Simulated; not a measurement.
A periodic model of amorphous Si33O72 on silicon (111): Atoms 1 to 80 are the crystal's; the lateral cell is the crystal's, and c was relaxed.

```yaml
crystal:
  lattice:
    - [7.73575, 0.00000, 0.00000]
    - [0.00000, 13.39871, 0.00000]
    - [0.00000, 0.00000, 31.17059]
  atoms:
    - { symbol: Si, position: [0.24087, 0.08371, 0.99778] }
    - { symbol: Si, position: [0.94953, 0.35956, 0.01635] }
    - { symbol: Si, position: [0.26604, 0.59112, 0.01217] }
    - { symbol: Si, position: [0.05872, 0.83682, 0.00986] }
    - { symbol: Si, position: [0.82045, 0.09445, 0.01604] }
    - { symbol: Si, position: [0.54586, 0.32448, 0.01014] }
    - { symbol: Si, position: [0.77097, 0.61987, 0.01894] }
    - { symbol: Si, position: [0.55169, 0.84362, 0.00849] }
    - { symbol: Si, position: [0.04978, 0.99667, 0.03914] }
    - { symbol: Si, position: [0.18952, 0.28151, 0.04275] }
    - { symbol: Si, position: [0.00548, 0.52198, 0.03871] }
    - { symbol: Si, position: [0.30027, 0.75502, 0.03643] }
    - { symbol: Si, position: [0.57070, 0.00525, 0.03545] }
    - { symbol: Si, position: [0.76157, 0.24762, 0.04888] }
    - { symbol: Si, position: [0.52625, 0.53048, 0.03823] }
    - { symbol: Si, position: [0.79841, 0.77924, 0.04125] }
    - { symbol: Si, position: [0.02185, 0.00365, 0.11549] }
    - { symbol: Si, position: [0.23711, 0.24931, 0.11675] }
    - { symbol: Si, position: [0.00789, 0.50487, 0.11439] }
    - { symbol: Si, position: [0.27263, 0.75871, 0.11324] }
    - { symbol: Si, position: [0.52478, 0.00460, 0.11206] }
    - { symbol: Si, position: [0.74799, 0.25683, 0.12259] }
    - { symbol: Si, position: [0.50847, 0.50471, 0.11379] }
    - { symbol: Si, position: [0.76958, 0.75859, 0.11606] }
    - { symbol: Si, position: [0.99632, 0.16701, 0.14424] }
    - { symbol: Si, position: [0.25589, 0.41902, 0.13912] }
    - { symbol: Si, position: [0.01954, 0.67266, 0.13833] }
    - { symbol: Si, position: [0.27478, 0.92440, 0.14034] }
    - { symbol: Si, position: [0.49595, 0.16843, 0.13999] }
    - { symbol: Si, position: [0.75636, 0.42661, 0.14282] }
    - { symbol: Si, position: [0.51564, 0.67199, 0.13965] }
    - { symbol: Si, position: [0.76869, 0.92303, 0.14147] }
    - { symbol: Si, position: [0.99888, 0.16965, 0.21936] }
    - { symbol: Si, position: [0.24919, 0.41976, 0.21517] }
    - { symbol: Si, position: [0.00714, 0.67285, 0.21440] }
    - { symbol: Si, position: [0.26406, 0.92762, 0.21670] }
    - { symbol: Si, position: [0.49928, 0.17063, 0.21583] }
    - { symbol: Si, position: [0.74919, 0.42641, 0.21870] }
    - { symbol: Si, position: [0.50489, 0.67413, 0.21630] }
    - { symbol: Si, position: [0.76032, 0.92300, 0.21735] }
    - { symbol: Si, position: [0.25364, 0.09301, 0.24508] }
    - { symbol: Si, position: [0.99630, 0.33779, 0.24175] }
    - { symbol: Si, position: [0.25227, 0.58653, 0.23938] }
    - { symbol: Si, position: [0.01540, 0.83955, 0.23907] }
    - { symbol: Si, position: [0.74710, 0.08789, 0.24348] }
    - { symbol: Si, position: [0.49909, 0.33686, 0.24079] }
    - { symbol: Si, position: [0.75458, 0.59479, 0.24353] }
    - { symbol: Si, position: [0.50785, 0.84090, 0.24278] }
    - { symbol: Si, position: [0.25088, 0.10180, 0.32175] }
    - { symbol: Si, position: [0.98271, 0.33721, 0.31745] }
    - { symbol: Si, position: [0.24331, 0.58182, 0.31461] }
    - { symbol: Si, position: [0.01636, 0.84061, 0.31419] }
    - { symbol: Si, position: [0.74640, 0.08678, 0.31926] }
    - { symbol: Si, position: [0.49168, 0.33586, 0.31644] }
    - { symbol: Si, position: [0.74691, 0.59884, 0.32053] }
    - { symbol: Si, position: [0.50135, 0.84225, 0.31937] }
    - { symbol: Si, position: [0.00738, 0.00630, 0.34113] }
    - { symbol: Si, position: [0.23510, 0.27003, 0.34881] }
    - { symbol: Si, position: [0.98489, 0.50288, 0.34177] }
    - { symbol: Si, position: [0.25607, 0.74736, 0.34098] }
    - { symbol: Si, position: [0.49329, 0.00880, 0.34768] }
    - { symbol: Si, position: [0.73392, 0.25087, 0.34583] }
    - { symbol: Si, position: [0.49858, 0.50258, 0.33914] }
    - { symbol: Si, position: [0.76363, 0.77087, 0.34349] }
    - { symbol: Si, position: [0.03620, 0.98087, 0.41532] }
    - { symbol: Si, position: [0.22089, 0.26103, 0.48680] }
    - { symbol: Si, position: [0.97476, 0.46689, 0.41594] }
    - { symbol: Si, position: [0.27598, 0.69890, 0.41336] }
    - { symbol: Si, position: [0.63389, 0.98780, 0.42159] }
    - { symbol: Si, position: [0.69732, 0.23169, 0.42236] }
    - { symbol: Si, position: [0.41220, 0.47643, 0.41045] }
    - { symbol: Si, position: [0.81280, 0.85244, 0.41112] }
    - { symbol: Si, position: [0.00994, 0.13232, 0.52033] }
    - { symbol: Si, position: [0.20333, 0.34824, 0.41971] }
    - { symbol: Si, position: [0.96328, 0.61719, 0.45436] }
    - { symbol: Si, position: [0.34322, 0.02104, 0.42032] }
    - { symbol: Si, position: [0.45033, 0.16120, 0.46118] }
    - { symbol: Si, position: [0.73806, 0.39107, 0.45100] }
    - { symbol: Si, position: [0.63924, 0.75507, 0.45599] }
    - { symbol: Si, position: [0.85523, 0.09694, 0.45229] }
    - { symbol: Si, position: [0.03781, 0.49601, 0.69581] }
    - { symbol: Si, position: [0.06594, 0.18810, 0.59287] }
    - { symbol: Si, position: [0.63467, 0.05526, 0.54716] }
    - { symbol: Si, position: [0.66395, 0.15655, 0.80361] }
    - { symbol: Si, position: [0.51462, 0.26526, 0.91195] }
    - { symbol: Si, position: [0.75256, 0.81515, 0.71835] }
    - { symbol: Si, position: [0.36835, 0.85501, 0.84275] }
    - { symbol: Si, position: [0.25231, 0.52176, 0.80649] }
    - { symbol: Si, position: [0.28782, 0.60090, 0.71151] }
    - { symbol: Si, position: [0.38747, 0.47833, 0.88981] }
    - { symbol: Si, position: [0.23828, 0.00500, 0.57363] }
    - { symbol: Si, position: [0.14422, 0.76551, 0.70928] }
    - { symbol: Si, position: [0.59518, 0.99972, 0.69067] }
    - { symbol: Si, position: [0.58472, 0.69712, 0.79388] }
    - { symbol: Si, position: [0.01377, 0.13371, 0.75518] }
    - { symbol: Si, position: [0.80357, 0.19228, 0.67149] }
    - { symbol: Si, position: [0.65659, 0.82221, 0.90664] }
    - { symbol: Si, position: [0.19773, 0.33367, 0.75122] }
    - { symbol: Si, position: [0.04134, 0.57198, 0.88131] }
    - { symbol: Si, position: [0.29047, 0.35339, 0.55244] }
    - { symbol: Si, position: [0.20812, 0.11808, 0.90293] }
    - { symbol: Si, position: [0.05138, 0.80667, 0.90615] }
    - { symbol: Si, position: [0.65014, 0.55418, 0.72675] }
    - { symbol: Si, position: [0.70315, 0.82785, 0.54339] }
    - { symbol: Si, position: [0.88252, 0.22750, 0.93534] }
    - { symbol: Si, position: [0.00683, 0.47701, 0.59631] }
    - { symbol: Si, position: [0.54775, 0.81542, 0.63824] }
    - { symbol: Si, position: [0.57964, 0.32132, 0.72932] }
    - { symbol: Si, position: [0.68597, 0.44079, 0.54673] }
    - { symbol: Si, position: [0.29902, 0.96280, 0.75492] }
    - { symbol: Si, position: [0.17097, 0.80688, 0.62903] }
    - { symbol: Si, position: [0.87860, 0.62999, 0.54451] }
    - { symbol: Si, position: [0.69597, 0.59821, 0.91894] }
    - { symbol: O, position: [0.36246, 0.75532, 0.63424] }
    - { symbol: O, position: [0.87038, 0.75183, 0.54329] }
    - { symbol: O, position: [0.29823, 0.59411, 0.76621] }
    - { symbol: O, position: [0.63882, 0.25098, 0.76910] }
    - { symbol: O, position: [0.64126, 0.70296, 0.89564] }
    - { symbol: O, position: [0.08757, 0.83053, 0.95671] }
    - { symbol: O, position: [0.68762, 0.28914, 0.68598] }
    - { symbol: O, position: [0.61228, 0.44044, 0.00648] }
    - { symbol: O, position: [0.84323, 0.53777, 0.89137] }
    - { symbol: O, position: [0.04902, 0.38992, 0.72287] }
    - { symbol: O, position: [0.49285, 0.39546, 0.55750] }
    - { symbol: O, position: [0.41312, 0.74823, 0.81933] }
    - { symbol: O, position: [0.56380, 0.46127, 0.44658] }
    - { symbol: O, position: [0.05572, 0.45912, 0.64580] }
    - { symbol: O, position: [0.18228, 0.19996, 0.00284] }
    - { symbol: O, position: [0.66449, 0.09964, 0.66724] }
    - { symbol: O, position: [0.19328, 0.85400, 0.87268] }
    - { symbol: O, position: [0.94440, 0.15897, 0.70722] }
    - { symbol: O, position: [0.34568, 0.93885, 0.80474] }
    - { symbol: O, position: [0.44421, 0.08634, 0.01028] }
    - { symbol: O, position: [0.75542, 0.65136, 0.45359] }
    - { symbol: O, position: [0.16282, 0.08454, 0.60928] }
    - { symbol: O, position: [0.97329, 0.59764, 0.58940] }
    - { symbol: O, position: [0.39974, 0.16938, 0.89742] }
    - { symbol: O, position: [0.13526, 0.02895, 0.52823] }
    - { symbol: O, position: [0.52210, 0.53108, 0.92243] }
    - { symbol: O, position: [0.62875, 0.79016, 0.75892] }
    - { symbol: O, position: [0.76563, 0.38654, 0.50372] }
    - { symbol: O, position: [0.22636, 0.27120, 0.58954] }
    - { symbol: O, position: [0.43320, 0.36068, 0.88682] }
    - { symbol: O, position: [0.05400, 0.20310, 0.90643] }
    - { symbol: O, position: [0.72112, 0.24973, 0.90196] }
    - { symbol: O, position: [0.84761, 0.55114, 0.70435] }
    - { symbol: O, position: [0.06127, 0.68652, 0.89795] }
    - { symbol: O, position: [0.25762, 0.85858, 0.72852] }
    - { symbol: O, position: [0.75869, 0.93602, 0.71043] }
    - { symbol: O, position: [0.21192, 0.05067, 0.94750] }
    - { symbol: O, position: [0.40879, 0.52689, 0.84172] }
    - { symbol: O, position: [0.82743, 0.41593, 0.58478] }
    - { symbol: O, position: [0.94706, 0.77496, 0.72767] }
    - { symbol: O, position: [0.85820, 0.85305, 0.89685] }
    - { symbol: O, position: [0.45769, 0.02017, 0.72969] }
    - { symbol: O, position: [0.37010, 0.31279, 0.72181] }
    - { symbol: O, position: [0.30998, 0.58007, 0.42303] }
    - { symbol: O, position: [0.91189, 0.21559, 0.62741] }
    - { symbol: O, position: [0.37075, 0.34442, 0.03796] }
    - { symbol: O, position: [0.58034, 0.78308, 0.50521] }
    - { symbol: O, position: [0.17786, 0.89408, 0.59313] }
    - { symbol: O, position: [0.50224, 0.92861, 0.65450] }
    - { symbol: O, position: [0.13118, 0.03372, 0.75283] }
    - { symbol: O, position: [0.69508, 0.56473, 0.54192] }
    - { symbol: O, position: [0.82968, 0.12894, 0.96428] }
    - { symbol: O, position: [0.77420, 0.62422, 0.96548] }
    - { symbol: O, position: [0.67585, 0.76452, 0.67380] }
    - { symbol: O, position: [0.45003, 0.75223, 0.43229] }
    - { symbol: O, position: [0.07412, 0.56140, 0.82936] }
    - { symbol: O, position: [0.91776, 0.32809, 0.96443] }
    - { symbol: O, position: [0.62693, 0.81146, 0.59113] }
    - { symbol: O, position: [0.00590, 0.59667, 0.50513] }
    - { symbol: O, position: [0.58975, 0.84359, 0.95549] }
    - { symbol: O, position: [0.53299, 0.88407, 0.87340] }
    - { symbol: O, position: [0.55021, 0.10686, 0.50197] }
    - { symbol: O, position: [0.16425, 0.44870, 0.56344] }
    - { symbol: O, position: [0.44530, 0.00776, 0.56793] }
    - { symbol: O, position: [0.61757, 0.43761, 0.74143] }
    - { symbol: O, position: [0.73745, 0.94461, 0.53408] }
    - { symbol: O, position: [0.85750, 0.11286, 0.78914] }
    - { symbol: O, position: [0.18654, 0.50008, 0.90476] }
    - { symbol: O, position: [0.12863, 0.22890, 0.77093] }
    - { symbol: O, position: [0.23986, 0.40562, 0.79193] }
    - { symbol: O, position: [0.49554, 0.28118, 0.96330] }
    - { symbol: O, position: [0.08634, 0.71280, 0.43803] }
```

All values below come from PBE, scalar-relativistic without spin-orbit coupling (plane waves to 420 eV, PAW).

The film was packed at random, melted and quenched on the CHGNet potential while the crystal's atoms were held, annealed with the faces free, and all was then relaxed with DFT. O atoms were pushed apart under 1.9 Å during the dynamics, to hinder bonds among them. The hot cell started wider than the set density and was brought back towards it in steps. It is the lowest in DFT energy of 8 quenches. It is a model cell: composition and starting density were chosen by hand. No dispersion term was used.

Cut-offs for bonds: Si-Si 2.60 Å, Si-O 1.90 Å, O-O 1.58 Å. Two cations that share two anions don't count as bonded, nor two that share one unless they lie closer than Si-Si 2.38 Å.

Q: Which bonds join crystal and film, and how many per nm² of interface (two interfaces a cell)?

A: Si-O: 30 (14.5 per nm²), Si-Si: 2 (1.0 per nm²).

Q: Give the coordination and bond lengths of the film's atoms.

A: 
```json
{
 "Mean coordination of Si by anions": "3.45 (1 with 1, 5 with 2, 5 with 3, 22 with 4); 8 close contacts or bonds to cations besides",
 "Mean coordination of O": "2.00 (72 with 2)",
 "Mean Si-O bond": "1.643 Å (spread 0.022 Å)",
 "Mean Si-Si bond": "2.479 Å (spread 0.055 Å)",
 "Bond angle at Si": "mean 109.0°, spread 5.5°",
 "Bond angle at O": "mean 140.6°, spread 13.4°"
}
```

Q: How many Si atoms have 0, 1, 2, 3 and 4 or more oxygen neighbours?

A: 0: 63, 1: 10, 2: 8, 3: 10, 4: 22.
